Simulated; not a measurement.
The parent structure is Cs2AgBiBr6 (space group Fm-3m, No. 225).

```yaml
crystal:
  lattice:
    - [0.00000, 5.67150, 5.67150]
    - [5.67150, 0.00000, 5.67150]
    - [5.67150, 5.67150, 0.00000]
  atoms:
    - { symbol: Cs, position: [0.25000, 0.25000, 0.25000] }
    - { symbol: Cs, position: [0.75000, 0.75000, 0.75000] }
    - { symbol: Ag, position: [0.50000, 0.50000, 0.50000] }
    - { symbol: Bi, position: [0.00000, 0.00000, 0.00000] }
    - { symbol: Br, position: [0.74811, 0.25189, 0.25189] }
    - { symbol: Br, position: [0.25189, 0.74811, 0.74811] }
    - { symbol: Br, position: [0.25189, 0.74811, 0.25189] }
    - { symbol: Br, position: [0.74811, 0.25189, 0.74811] }
    - { symbol: Br, position: [0.25189, 0.25189, 0.74811] }
    - { symbol: Br, position: [0.74811, 0.74811, 0.25189] }
```

Cartesian axes are those of the cell as printed.

The values are results of r2SCAN, PAW, 500 eV (no spin-orbit coupling), not measurements.

Base values:

The band gap is 1.67 eV.

It is then changed as follows: compressive biaxial strain of 4.07 % in the plane normal to [001], as in epitaxy on a mismatched substrate; the out-of-plane cell vector and the atoms relax within the symmetry I4/mmm, which keeps the octahedra from tilting.

**Question.** How does this affect the ratio −ε⊥/ε∥?

**Answer.** The ratio −ε⊥/ε∥ amounts to 0.85.

**Question.** What happens to the band gap?

**Answer.** The band gap decreases by 0.31 eV (1.67 eV → 1.36 eV).

**Question.** Predict the new in-plane stress.

**Answer.** The mean in-plane stress (compression positive) comes out as +2.7 GPa.

Spin-orbit coupling, missing from the scalar runs, can matter with Bi. No phonon test of stability was made.
